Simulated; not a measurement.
Starting geometry of a relaxation of a model of amorphous silicon oxynitride (Si$_{27}$O$_{24}$N$_{20}$), as a machine-learned potential (CHGNet) left it. It is a model cell: composition and starting density were chosen by hand, and all elements were melted together.

```
N20O24Si27
1.0
    9.55099     0.00000     0.00000
    0.00000     9.55099     0.00000
    0.00000     0.00000     9.55099
Si O N
27 24 20
Direct
  0.79729   0.34775   0.02217
  0.73344   0.04695   0.53679
  0.21573   0.24117   0.93424
  0.46964   0.48544   0.28627
  0.82228   0.07580   0.82138
  0.53435   0.06848   0.76044
  0.06757   0.14033   0.22716
  0.34343   0.97727   0.96282
  0.18582   0.37681   0.17451
  0.25770   0.31690   0.45624
  0.12408   0.36804   0.73970
  0.01529   0.52233   0.56037
  0.26037   0.89148   0.33994
  0.83971   0.86261   0.30813
  0.79965   0.50113   0.31007
  0.90273   0.81090   0.64408
  0.32799   0.57141   0.84448
  0.06357   0.86762   0.89516
  0.56745   0.38000   0.80978
  0.76442   0.17598   0.25535
  0.83743   0.54064   0.80282
  0.54505   0.97242   0.20461
  0.40595   0.01740   0.51494
  0.20564   0.75677   0.62495
  0.36041   0.72756   0.11658
  0.48619   0.25124   0.08194
  0.95866   0.61728   0.09725
  0.47518   0.63640   0.20720
  0.85010   0.20878   0.93325
  0.12543   0.19909   0.78980
  0.88924   0.47630   0.45346
  0.80434   0.69359   0.72882
  0.67569   0.88068   0.25621
  0.61455   0.34462   0.99120
  0.71948   0.42913   0.75312
  0.09700   0.52476   0.15096
  0.99611   0.75595   0.00556
  0.40605   0.96006   0.80514
  0.30407   0.62812   0.67778
  0.24619   0.75211   0.24979
  0.16061   0.00631   0.27474
  0.63231   0.48032   0.34129
  0.32967   0.16971   0.50986
  0.42540   0.97747   0.33771
  0.16696   0.83375   0.76746
  0.49409   0.53019   0.83818
  0.81113   0.13698   0.66135
  0.66584   0.01854   0.86373
  0.71770   0.16924   0.41880
  0.17055   0.96811   0.98497
  0.38042   0.43665   0.42388
  0.38336   0.37669   0.16344
  0.36568   0.15535   0.99358
  0.82983   0.89414   0.49405
  0.56540   0.00345   0.59009
  0.86104   0.66855   0.24624
  0.98257   0.47552   0.73189
  0.60076   0.14011   0.17048
  0.14197   0.28303   0.32348
  0.15350   0.40207   0.56841
  0.44073   0.89155   0.08697
  0.92994   0.93285   0.79028
  0.81784   0.34361   0.20174
  0.90067   0.05394   0.23966
  0.29324   0.68613   0.96761
  0.85225   0.51676   0.98380
  0.24165   0.41189   0.86821
  0.03995   0.70680   0.56333
  0.28100   0.88149   0.51726
  0.50466   0.23666   0.75045
  0.10870   0.24335   0.07810
```

Calculation: PBE, scalar-relativistic without spin-orbit coupling (plane waves to 420 eV, PAW). Sampling: the zone centre alone; Fermi-Dirac width 0.02 eV; no spin polarisation. The cell is held.

Neighbours within Si-Si 2.60 Å, Si-O 2.00 Å, Si-N 2.14 Å, O-O 1.58 Å, O-N 1.64 Å, N-N 1.70 Å count as bonded. Two cations that share two anions don't count as bonded, nor two that share one unless they lie closer than Si-Si 2.38 Å.

What does the relaxation do?

The energy falls by 5 meV/atom in 7 steps, and the largest force component goes from 0.89 to 0.011 eV/Å. The calculation finished and met its thresholds. Stress components of up to 6.0 GPa stay. Mean coordination at one set of cut-offs (metal atoms count anions alone where O, N, F or Cl are present): Si 4.00 to 4.00, O 2.08 to 2.08, N 2.90 to 2.90. A later run seeded with moments lost them.

Which 12 atoms move most, and how (Å, apart from the cell's own change and a common shift)?


```tsv
atom	dx	dy	dz
O41	-0.06	-0.05	0.08
N70	-0.04	0.06	-0.07
O33	-0.04	0.03	0.08
O39	-0.05	-0.05	0.04
N64	-0.01	-0.05	-0.06
N59	0.05	-0.05	-0.03
O38	-0.02	0.06	-0.04
N69	0.04	-0.06	0.00
O28	0.00	0.02	0.07
O48	-0.01	0.07	0.01
O43	-0.04	-0.04	0.04
N57	0.01	0.07	0.01
```
